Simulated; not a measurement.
# How far PBE and r2SCAN part for Zr, pressure −2 GPa

The parent structure is Zr in the hcp (Mg type) structure (space group P6_3/mmc, No. 194; a = 3.231 Å, c = 5.173 Å).

(Cell as relaxed with PBE.)

Levels (PAW): PBE (420 eV, no spin-orbit coupling); r2SCAN (500 eV, no spin-orbit coupling).

Each level relaxes its own structure.

```tsv
base	PBE	r2SCAN
volume per atom	23.39 Å³	23.50 Å³
lattice parameter a	6.106 bohr	6.134 bohr
band gap	zero	zero
```

The change: a negative pressure, −2 GPa.

| quantity | PBE | r2SCAN |
|---|---|---|
| c/a ratio | 1.599 | ? |
| volume per atom | 23.91 Å³ | ? |
| band gap | zero | ? |

Question: Predict the r2SCAN column.

Answer: 
- c/a ratio, r2SCAN: 1.585
- volume per atom, r2SCAN: 24.02 Å³
- band gap, r2SCAN: zero

PBE's c/a ratio lies 0.0133 above r2SCAN's; PBE's volume per atom lies 0.102 Å³ below r2SCAN's (0.4 %); the two agree on the band gap. Neither level is exact; r2SCAN is the comparison here, not a measurement.

Load acts through the strain it causes; cell and atoms are relaxed under it. Stability against distortions was not tested. The final runs are not spin-polarised.
